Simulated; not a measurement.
Mg on the Ga site + 1 H in beta Ga2O3. Computed with PBE, PAW (plane waves to 420 eV).

The input as run:

Input:
```yaml
crystal:
  lattice:
    - [12.45496342, 0.0, 0.00194939]
    - [0.0, 9.25026351, 0.0]
    - [-2.78453742, 0.0, 11.41995298]
  atoms:
    - { symbol: Mg, position: [0.091930053, -0.0030157735, 0.4018740873] }
    - { symbol: Ga, position: [0.16222491, 0.1642813075, 0.1552150897] }
    - { symbol: Ga, position: [0.3382645761, 0.003611037, 0.3394700351] }
    - { symbol: Ga, position: [0.4107347619, 0.1665586734, 0.1024026287] }
    - { symbol: Ga, position: [0.5894167062, 0.1659251003, 0.3971928788] }
    - { symbol: Ga, position: [0.6580606693, -0.0004531814, 0.1574753814] }
    - { symbol: Ga, position: [0.8429172821, 0.1637059014, 0.3389701019] }
    - { symbol: Ga, position: [0.9118425967, 0.000297637, 0.1078515946] }
    - { symbol: O, position: [0.0015767342, 0.1722893518, 0.3703940724] }
    - { symbol: O, position: [0.1628405349, -0.0003223015, 0.0547015845] }
    - { symbol: O, position: [0.1692399344, -0.0005696898, 0.2788830471] }
    - { symbol: O, position: [0.3258406336, 0.1665409758, 0.2171096893] }
    - { symbol: O, position: [0.334133127, 0.1611976448, 0.4435678875] }
    - { symbol: O, position: [0.4958006022, -0.0006316875, 0.1277626213] }
    - { symbol: O, position: [0.5045075902, 0.0005744605, 0.3715193317] }
    - { symbol: O, position: [0.6638155077, 0.1657918839, 0.0546932476] }
    - { symbol: O, position: [0.674031346, 0.1658032866, 0.2823657639] }
    - { symbol: O, position: [0.8234439003, -0.0044974508, 0.2148904688] }
    - { symbol: O, position: [0.8407257555, 0.0004015382, 0.4491328236] }
    - { symbol: O, position: [1.0003435382, 0.1698754876, 0.129466018] }
    - { symbol: Ga, position: [0.0899546015, -0.0006192962, 0.8967863272] }
    - { symbol: Ga, position: [0.1564398431, 0.1724540145, 0.6574580314] }
    - { symbol: Ga, position: [0.3416703532, 0.0007072275, 0.8434496327] }
    - { symbol: Ga, position: [0.4101770049, 0.1657310129, 0.602463243] }
    - { symbol: Ga, position: [0.5902148832, 0.1674711817, 0.8977178182] }
    - { symbol: Ga, position: [0.6587489271, 0.0006262093, 0.6576789633] }
    - { symbol: Ga, position: [0.8414657522, 0.1670817972, 0.843596643] }
    - { symbol: Ga, position: [0.9141843322, 0.0021053097, 0.6012844426] }
    - { symbol: O, position: [0.0039420943, 0.1667330723, 0.8708791539] }
    - { symbol: O, position: [0.1605072954, 0.0050268984, 0.5528570589] }
    - { symbol: O, position: [0.1734961452, -0.0008945555, 0.7819148492] }
    - { symbol: O, position: [0.3265741439, 0.1675355772, 0.7176991806] }
    - { symbol: O, position: [0.3360824131, 0.1674224258, 0.9454986148] }
    - { symbol: O, position: [0.4961265451, -0.0007011262, 0.628896912] }
    - { symbol: O, position: [0.5036494169, 0.0004019458, 0.8721859774] }
    - { symbol: O, position: [0.6635130193, 0.1675960972, 0.5548231291] }
    - { symbol: O, position: [0.6731189352, 0.1669709569, 0.7824399003] }
    - { symbol: O, position: [0.8262655192, -0.0000155802, 0.7185783454] }
    - { symbol: O, position: [0.8372127983, 0.0003035741, 0.9455137647] }
    - { symbol: O, position: [0.9973425787, 0.1709749219, 0.6322499162] }
    - { symbol: Ga, position: [0.0870960258, 0.3386829238, 0.3968073365] }
    - { symbol: Ga, position: [0.1582823121, 0.5008066357, 0.1566710345] }
    - { symbol: Ga, position: [0.3416992131, 0.3330532493, 0.3436655407] }
    - { symbol: Ga, position: [0.4103720651, 0.4997506317, 0.1020214985] }
    - { symbol: Ga, position: [0.5905591586, 0.5004405603, 0.3975155158] }
    - { symbol: Ga, position: [0.6589708403, 0.3329724118, 0.1566789246] }
    - { symbol: Ga, position: [0.8417041629, 0.4992401075, 0.3433910551] }
    - { symbol: Ga, position: [0.9097140048, 0.3341618566, 0.102546759] }
    - { symbol: O, position: [0.0036811496, 0.4991279757, 0.3717494758] }
    - { symbol: O, position: [0.1632908215, 0.3325853299, 0.0540977727] }
    - { symbol: O, position: [0.1693302464, 0.331559529, 0.2791238096] }
    - { symbol: O, position: [0.3263956218, 0.5008660839, 0.2181795427] }
    - { symbol: O, position: [0.3367719384, 0.5009024521, 0.4453793495] }
    - { symbol: O, position: [0.4959548781, 0.3324998135, 0.1287178238] }
    - { symbol: O, position: [0.5036015284, 0.3325007075, 0.3716859949] }
    - { symbol: O, position: [0.6633492145, 0.5008861183, 0.0542760793] }
    - { symbol: O, position: [0.6734965285, 0.4990747938, 0.2820242012] }
    - { symbol: O, position: [0.8258239212, 0.3337036145, 0.2182174783] }
    - { symbol: O, position: [0.8361615477, 0.3327314284, 0.444837184] }
    - { symbol: O, position: [0.995795361, 0.4993451694, 0.1277815617] }
    - { symbol: Ga, position: [0.0892263985, 0.3337095969, 0.8973435558] }
    - { symbol: Ga, position: [0.1586028251, 0.5004739026, 0.6564512031] }
    - { symbol: Ga, position: [0.3413731719, 0.3326903261, 0.8434425362] }
    - { symbol: Ga, position: [0.4096776989, 0.4997193011, 0.6019466798] }
    - { symbol: Ga, position: [0.5905432531, 0.5003810445, 0.8972923794] }
    - { symbol: Ga, position: [0.6582226981, 0.3327777805, 0.6564601936] }
    - { symbol: Ga, position: [0.8409528279, 0.5005580396, 0.8430640281] }
    - { symbol: Ga, position: [0.9104225465, 0.3325933708, 0.6023472815] }
    - { symbol: O, position: [0.0038640891, 0.5000786624, 0.8708670913] }
    - { symbol: O, position: [0.1647911256, 0.3362675615, 0.5505676074] }
    - { symbol: O, position: [0.1738130467, 0.3326049321, 0.7827012889] }
    - { symbol: O, position: [0.3263648312, 0.4999700419, 0.7170763196] }
    - { symbol: O, position: [0.3363735489, 0.5003335767, 0.9460791539] }
    - { symbol: O, position: [0.4963978687, 0.3332267296, 0.6277797935] }
    - { symbol: O, position: [0.5035823667, 0.3337963798, 0.8710065555] }
    - { symbol: O, position: [0.6642166903, 0.4999034677, 0.5546275181] }
    - { symbol: O, position: [0.6731572958, 0.5005717032, 0.7823009804] }
    - { symbol: O, position: [0.8259886939, 0.3324530117, 0.717822449] }
    - { symbol: O, position: [0.8367007251, 0.3326428339, 0.9459579245] }
    - { symbol: O, position: [0.9957332476, 0.4994962926, 0.6276989616] }
    - { symbol: Ga, position: [0.0928874859, 0.6649722327, 0.3942632499] }
    - { symbol: Ga, position: [0.1614677866, 0.8338868167, 0.1537607051] }
    - { symbol: Ga, position: [0.3413408745, 0.6667687195, 0.3421285435] }
    - { symbol: Ga, position: [0.4107785274, 0.833112382, 0.1025387147] }
    - { symbol: Ga, position: [0.5904642386, 0.8338822848, 0.3977414699] }
    - { symbol: Ga, position: [0.6582849656, 0.6675954339, 0.1570154093] }
    - { symbol: Ga, position: [0.8441567636, 0.8346500903, 0.3394004014] }
    - { symbol: Ga, position: [0.9103810054, 0.6660318558, 0.1032156754] }
    - { symbol: O, position: [-0.0006166513, 0.8342747223, 0.3723033951] }
    - { symbol: O, position: [0.1640342471, 0.6669544448, 0.0542578935] }
    - { symbol: O, position: [0.1738946251, 0.6607674323, 0.284339663] }
    - { symbol: O, position: [0.3264294887, 0.8341021592, 0.217405872] }
    - { symbol: O, position: [0.3369766468, 0.8286675954, 0.4490380886] }
    - { symbol: O, position: [0.4966818553, 0.6663496172, 0.1282310304] }
    - { symbol: O, position: [0.5035249054, 0.6659306025, 0.3713257049] }
    - { symbol: O, position: [0.6629797343, 0.8338281311, 0.0548617905] }
    - { symbol: O, position: [0.6744284569, 0.8334291458, 0.2825161337] }
    - { symbol: O, position: [0.8263321012, 0.665736292, 0.2180510495] }
    - { symbol: O, position: [0.8363201273, 0.6667212362, 0.4460994272] }
    - { symbol: O, position: [0.9973477352, 0.8395168122, 0.1279402165] }
    - { symbol: Ga, position: [0.0899945925, 0.6659594064, 0.8978997287] }
    - { symbol: Ga, position: [0.1624772705, 0.8359253912, 0.6603600753] }
    - { symbol: Ga, position: [0.3412386645, 0.6657726981, 0.8426989587] }
    - { symbol: Ga, position: [0.4104174637, 0.8327186866, 0.6032176248] }
    - { symbol: Ga, position: [0.5905206107, 0.8338616704, 0.8975102261] }
    - { symbol: Ga, position: [0.6578305273, 0.6665557738, 0.6572272575] }
    - { symbol: Ga, position: [0.8412522343, 0.8324800768, 0.8431220896] }
    - { symbol: Ga, position: [0.9104997238, 0.6659155818, 0.6024740509] }
    - { symbol: O, position: [0.004051055, 0.8332091436, 0.8724242485] }
    - { symbol: O, position: [0.1644275435, 0.6673832731, 0.5598079123] }
    - { symbol: O, position: [0.1743563198, 0.6671255035, 0.7822736336] }
    - { symbol: O, position: [0.3262574006, 0.8342884059, 0.7179519378] }
    - { symbol: O, position: [0.3371056764, 0.8331184851, 0.9451318926] }
    - { symbol: O, position: [0.495790103, 0.667007657, 0.6276186955] }
    - { symbol: O, position: [0.5041710484, 0.6660120801, 0.8711746714] }
    - { symbol: O, position: [0.6635754505, 0.8335563912, 0.5538734394] }
    - { symbol: O, position: [0.6742241557, 0.8327992821, 0.7826597695] }
    - { symbol: O, position: [0.8267329629, 0.6673070372, 0.7175701038] }
    - { symbol: O, position: [0.8366935163, 0.6663075792, 0.9447679815] }
    - { symbol: O, position: [0.9994720256, 0.8302025336, 0.6264820513] }
    - { symbol: H, position: [0.029469568, 0.0014347125, 0.2615825124] }
  host:
    repeats: [1, 3, 2]
    atoms:
      - { symbol: Ga, position: [0.0898961, 0.0, 0.7947182] }
      - { symbol: Ga, position: [0.1585059, 0.5, 0.3141762] }
      - { symbol: Ga, position: [0.3414941, 0.0, 0.6858238] }
      - { symbol: Ga, position: [0.4101039, 0.5, 0.2052818] }
      - { symbol: Ga, position: [0.5898961, 0.5, 0.7947182] }
      - { symbol: Ga, position: [0.6585059, 0.0, 0.3141762] }
      - { symbol: Ga, position: [0.8414941, 0.5, 0.6858238] }
      - { symbol: Ga, position: [0.9101039, 0.0, 0.2052818] }
      - { symbol: O, position: [0.0039654, 0.5, 0.743297] }
      - { symbol: O, position: [0.1634905, 0.0, 0.1091845] }
      - { symbol: O, position: [0.1737039, 0.0, 0.5643578] }
      - { symbol: O, position: [0.3262961, 0.5, 0.4356422] }
      - { symbol: O, position: [0.3365095, 0.5, 0.8908155] }
      - { symbol: O, position: [0.4960346, 0.0, 0.256703] }
      - { symbol: O, position: [0.5039654, 0.0, 0.743297] }
      - { symbol: O, position: [0.6634905, 0.5, 0.1091845] }
      - { symbol: O, position: [0.6737039, 0.5, 0.5643578] }
      - { symbol: O, position: [0.8262961, 0.0, 0.4356422] }
      - { symbol: O, position: [0.8365095, 0.0, 0.8908155] }
      - { symbol: O, position: [0.9960346, 0.5, 0.256703] }
basis:
  ecutwfc: 420
  ecutrho_ratio: 4
  xc_grid: 2
kpoints:
  mp_grid: { grid: [2, 2, 2], shift: [0.5, 0.5, 0.5] }
hamiltonian:
  xc: pbe
  dispersion: none
  pseudopotentials: { kind: paw }
scf:
  n_extra_bands: 42
  occupations: { method: fermi_dirac, width: 0.01 }
relax:
  f_tol: 0.02
  max_steps: 90
checkpoint:
  write: qp0m0.run
  write_every: 1000
output:
  forces: true
```

Output (later SCF tables left out, long numbers rounded):

```
Relaxation: its limit of steps is 90 (relax.max_steps)
WARN dft: RAYON_NUM_THREADS=12 ignored (pool sized by the plan → 12); use --threads N
Pseudopotentials: kind: paw
Pseudopotential: Mg, paw, valence charge 10
Pseudopotential: Ga, paw, valence charge 13
Pseudopotential: O, paw, valence charge 6
Pseudopotential: H, paw, valence charge 1
Functional definition: PBE
Crystal: 121 atoms, lattice volume = 1315.762 Å³
Basis set: ecut = 420 eV, 25761 PW (Γ), exchange–correlation on 180×128×160 points (8 copies of the dense FFT grid, shifted against one another)
Bands: 569, of which v1, the nominal top of the filled ones, is band 527 counted from 1 (526 counted from 0)
Symmetry: 1 space group operations
Space group: P1 (ITA 1), of the structure as read, at distance tolerance 1.1e-4 Å
k-points: 4 of 8 (time reversal used)
Initial density: superposition of atomic densities (neutral atoms: chi_scale 0, normalization atom), corrected by the library's trained network
Initial wavefunctions: pseudopotential atomic-orbital guess
Eigensolver: davidson
Functional: x = pbe(κ = 0.804, μ = 0.219515), c = pbe(β = 0.066725)
SCF iter   1: F=—  HF=-220634.929449 eV  |F-HF|=—  |Δ(HF+E_count)|=         —  Δρ=4.70e-3  dr2=6.59e-1  ethr=1.77e-3  ⟨swp⟩=6.0  Hψ=9411  notcnv=0  defer=114
all-band conjugate gradients solve this SCF's bands
preconditioner: auto → Resta (q_TF=auto, 2.629 Å⁻¹)
SCF iter   2: F=—  HF=-220634.809421 eV  |F-HF|=—  |Δ(HF+E_count)|=   1.20e-1  Δρ=2.45e-3  dr2=1.82e-1  ethr=6.25e-5  ⟨swp⟩=3.0  Hψ=2849  notcnv=0  defer=148
SCF iter   3: F=—  HF=-220634.767509 eV  |F-HF|=—  |Δ(HF+E_count)|=   4.19e-2  Δρ=1.21e-3  dr2=3.15e-2  ethr=1.72e-5  ⟨swp⟩=3.0  Hψ=4256  notcnv=0  defer=148
SCF iter   4: F=—  HF=-220634.760735 eV  |F-HF|=—  |Δ(HF+E_count)|=   6.77e-3  Δρ=5.06e-4  dr2=3.83e-3  ethr=2.99e-6  ⟨swp⟩=2.0  Hψ=4240  notcnv=0  defer=148
SCF iter   5: F=—  HF=-220634.762641 eV  |F-HF|=—  |Δ(HF+E_count)|=   1.91e-3  Δρ=3.16e-4  dr2=1.09e-3  ethr=3.63e-7  ⟨swp⟩=2.0  Hψ=4374  notcnv=0  defer=148
SCF iter   6: F=—  HF=-220634.762430 eV  |F-HF|=—  |Δ(HF+E_count)|=   2.11e-4  Δρ=8.42e-5  dr2=7.94e-5  ethr=1.03e-7  ⟨swp⟩=2.0  Hψ=4224  notcnv=0  defer=148
SCF iter   7: F=—  HF=-220634.762449 eV  |F-HF|=—  |Δ(HF+E_count)|=   1.94e-5  Δρ=4.81e-5  dr2=2.67e-5  ethr=7.54e-9  ⟨swp⟩=2.0  Hψ=4232  notcnv=0  defer=148
SCF iter   8: F=-220634.762446 eV  HF=-220634.762447 eV  |F-HF|=4.96e-7  |Δ(HF+E_count)|=   2.19e-6  Δρ=1.43e-5  dr2=3.00e-6  ethr=9.49e-10  ⟨swp⟩=4.0  Hψ=8360  notcnv=0
[...]
  atom 115  O     -0.00024946     0.00162660     0.00016859
  atom 116  O     -0.00099621    -0.00319779    -0.00404321
  atom 117  O      0.00144968     0.00015638    -0.00134958
  atom 118  O      0.00110531     0.00079178     0.00053893
  atom 119  O     -0.00229348    -0.00201665    -0.00107260
  atom 120  O     -0.00052985    -0.00162300     0.00003998
  atom 121  H     -0.00512522     0.00611554    -0.00482331
  max |Σ_I F_I| component: 4.39e-5 eV/Å
--- Band table ---
  band table: none
--- Relaxed structure (16 steps of the walk, 16 accepted, 0 SCFs on fresh bases) ---
  F+E_penalty+E_count = -220638.75353757 eV   max|allowed force component| = 1.953e-2 eV/Å
  atoms:
    - { symbol: Mg, position: [0.085568, -0.009564, 0.415694] }
    - { symbol: Ga, position: [0.165554, 0.177507, 0.143266] }
    - { symbol: Ga, position: [0.351041, 0.001806, 0.344292] }
    - { symbol: Ga, position: [0.414210, 0.166338, 0.102705] }
    - { symbol: Ga, position: [0.593633, 0.169203, 0.397835] }
    - { symbol: Ga, position: [0.660057, -0.000892, 0.157428] }
    - { symbol: Ga, position: [0.844425, 0.165296, 0.343108] }
    - { symbol: Ga, position: [0.906924, -0.000800, 0.099908] }
    - { symbol: O, position: [0.002061, 0.164840, 0.368123] }
    - { symbol: O, position: [0.163930, 0.001919, 0.053806] }
    - { symbol: O, position: [0.156143, -0.002460, 0.276499] }
    - { symbol: O, position: [0.326695, 0.163988, 0.216756] }
    - { symbol: O, position: [0.335389, 0.164859, 0.443235] }
    - { symbol: O, position: [0.497411, -0.001304, 0.130591] }
    - { symbol: O, position: [0.508954, 0.000820, 0.372597] }
    - { symbol: O, position: [0.662407, 0.166092, 0.054301] }
    - { symbol: O, position: [0.675063, 0.166555, 0.281757] }
    - { symbol: O, position: [0.825732, -0.000488, 0.216079] }
    - { symbol: O, position: [0.836042, -0.002064, 0.445207] }
    - { symbol: O, position: [0.999824, 0.163716, 0.127629] }
    - { symbol: Ga, position: [0.087801, 0.001149, 0.897486] }
    - { symbol: Ga, position: [0.159700, 0.164422, 0.659193] }
    - { symbol: Ga, position: [0.341212, -0.000421, 0.845501] }
    - { symbol: Ga, position: [0.407744, 0.166555, 0.602577] }
    - { symbol: Ga, position: [0.589353, 0.166160, 0.897143] }
    - { symbol: Ga, position: [0.657327, 0.000273, 0.657175] }
    - { symbol: Ga, position: [0.840209, 0.167655, 0.841622] }
    - { symbol: Ga, position: [0.909073, -0.001509, 0.602568] }
    - { symbol: O, position: [0.003031, 0.168723, 0.872777] }
    - { symbol: O, position: [0.171891, -0.002579, 0.569304] }
    - { symbol: O, position: [0.175439, 6.45198e-05, 0.789182] }
    - { symbol: O, position: [0.328403, 0.168364, 0.721178] }
    - { symbol: O, position: [0.337489, 0.167623, 0.947398] }
    - { symbol: O, position: [0.494455, 0.000491, 0.626998] }
    - { symbol: O, position: [0.503651, -0.000473, 0.872479] }
    - { symbol: O, position: [0.663795, 0.167176, 0.555399] }
    - { symbol: O, position: [0.672537, 0.167066, 0.781607] }
    - { symbol: O, position: [0.825384, 4.09912e-05, 0.717817] }
    - { symbol: O, position: [0.834291, 0.000896, 0.943559] }
    - { symbol: O, position: [0.995665, 0.165050, 0.628843] }
    - { symbol: Ga, position: [0.088397, 0.327115, 0.395434] }
    - { symbol: Ga, position: [0.158399, 0.503884, 0.157806] }
    - { symbol: Ga, position: [0.340747, 0.334942, 0.343414] }
    - { symbol: Ga, position: [0.410059, 0.500201, 0.102430] }
    - { symbol: Ga, position: [0.588365, 0.500624, 0.396669] }
    - { symbol: Ga, position: [0.659582, 0.332873, 0.157194] }
    - { symbol: Ga, position: [0.840934, 0.497486, 0.343456] }
    - { symbol: Ga, position: [0.911683, 0.331591, 0.103392] }
    - { symbol: O, position: [0.003336, 0.494773, 0.371089] }
    - { symbol: O, position: [0.165697, 0.342091, 0.048486] }
    - { symbol: O, position: [0.174097, 0.331957, 0.278511] }
    - { symbol: O, position: [0.326134, 0.501411, 0.217771] }
    - { symbol: O, position: [0.335794, 0.500868, 0.445424] }
    - { symbol: O, position: [0.496767, 0.334220, 0.129662] }
    - { symbol: O, position: [0.503166, 0.332658, 0.371540] }
    - { symbol: O, position: [0.662575, 0.499485, 0.054553] }
    - { symbol: O, position: [0.672410, 0.498619, 0.281993] }
    - { symbol: O, position: [0.826252, 0.332894, 0.216425] }
    - { symbol: O, position: [0.833784, 0.331523, 0.445560] }
    - { symbol: O, position: [0.996494, 0.499699, 0.127056] }
    - { symbol: Ga, position: [0.087566, 0.336386, 0.892026] }
    - { symbol: Ga, position: [0.158717, 0.498145, 0.653941] }
    - { symbol: Ga, position: [0.342132, 0.333178, 0.842776] }
    - { symbol: Ga, position: [0.409601, 0.500494, 0.602972] }
    - { symbol: Ga, position: [0.589935, 0.499528, 0.897616] }
    - { symbol: Ga, position: [0.657261, 0.333688, 0.656870] }
    - { symbol: Ga, position: [0.840348, 0.500208, 0.842599] }
    - { symbol: Ga, position: [0.909672, 0.331761, 0.601744] }
    - { symbol: O, position: [0.002661, 0.502719, 0.870776] }
    - { symbol: O, position: [0.164404, 0.330282, 0.553014] }
    - { symbol: O, position: [0.173559, 0.333160, 0.780453] }
    - { symbol: O, position: [0.326010, 0.499569, 0.717836] }
    - { symbol: O, position: [0.337182, 0.499771, 0.945265] }
    - { symbol: O, position: [0.494301, 0.332843, 0.626678] }
    - { symbol: O, position: [0.504245, 0.333215, 0.871766] }
    - { symbol: O, position: [0.660847, 0.500151, 0.554322] }
    - { symbol: O, position: [0.672688, 0.499377, 0.781642] }
    - { symbol: O, position: [0.825858, 0.333702, 0.717730] }
    - { symbol: O, position: [0.837086, 0.332988, 0.946086] }
    - { symbol: O, position: [0.996148, 0.498343, 0.628005] }
    - { symbol: Ga, position: [0.086617, 0.662980, 0.397292] }
    - { symbol: Ga, position: [0.155379, 0.833605, 0.155311] }
    - { symbol: Ga, position: [0.339984, 0.668430, 0.344235] }
    - { symbol: Ga, position: [0.409555, 0.833793, 0.104469] }
    - { symbol: Ga, position: [0.592853, 0.831965, 0.398088] }
    - { symbol: Ga, position: [0.658220, 0.665577, 0.157153] }
    - { symbol: Ga, position: [0.842351, 0.828472, 0.344205] }
    - { symbol: Ga, position: [0.908080, 0.665061, 0.102294] }
    - { symbol: O, position: [-0.001947, 0.822176, 0.370495] }
    - { symbol: O, position: [0.164009, 0.669271, 0.054186] }
    - { symbol: O, position: [0.173058, 0.667320, 0.282052] }
    - { symbol: O, position: [0.323740, 0.840572, 0.219867] }
    - { symbol: O, position: [0.334593, 0.838157, 0.444243] }
    - { symbol: O, position: [0.495277, 0.667245, 0.130196] }
    - { symbol: O, position: [0.502754, 0.668488, 0.371841] }
    - { symbol: O, position: [0.663452, 0.832365, 0.054645] }
    - { symbol: O, position: [0.674858, 0.831674, 0.282260] }
    - { symbol: O, position: [0.824504, 0.662386, 0.216851] }
    - { symbol: O, position: [0.831859, 0.661789, 0.446612] }
    - { symbol: O, position: [0.993350, 0.832542, 0.124089] }
    - { symbol: Ga, position: [0.089331, 0.668643, 0.896898] }
    - { symbol: Ga, position: [0.159538, 0.832020, 0.661259] }
    - { symbol: Ga, position: [0.342029, 0.666550, 0.843607] }
    - { symbol: Ga, position: [0.407539, 0.834518, 0.603223] }
    - { symbol: Ga, position: [0.589394, 0.832868, 0.897740] }
    - { symbol: Ga, position: [0.657334, 0.666776, 0.656878] }
    - { symbol: Ga, position: [0.839994, 0.832850, 0.842003] }
    - { symbol: Ga, position: [0.909540, 0.664920, 0.602328] }
    - { symbol: O, position: [0.002408, 0.834358, 0.872307] }
    - { symbol: O, position: [0.164139, 0.665716, 0.554423] }
    - { symbol: O, position: [0.173641, 0.666751, 0.782818] }
    - { symbol: O, position: [0.328614, 0.830541, 0.722067] }
    - { symbol: O, position: [0.337149, 0.832413, 0.947832] }
    - { symbol: O, position: [0.494312, 0.668106, 0.626817] }
    - { symbol: O, position: [0.504316, 0.665859, 0.872133] }
    - { symbol: O, position: [0.663672, 0.833510, 0.555436] }
    - { symbol: O, position: [0.672376, 0.833378, 0.781761] }
    - { symbol: O, position: [0.825279, 0.666191, 0.717669] }
    - { symbol: O, position: [0.834518, 0.666254, 0.944900] }
    - { symbol: O, position: [0.995373, 0.831827, 0.629088] }
    - { symbol: H, position: [0.085636, 0.051106, 0.247200] }
```
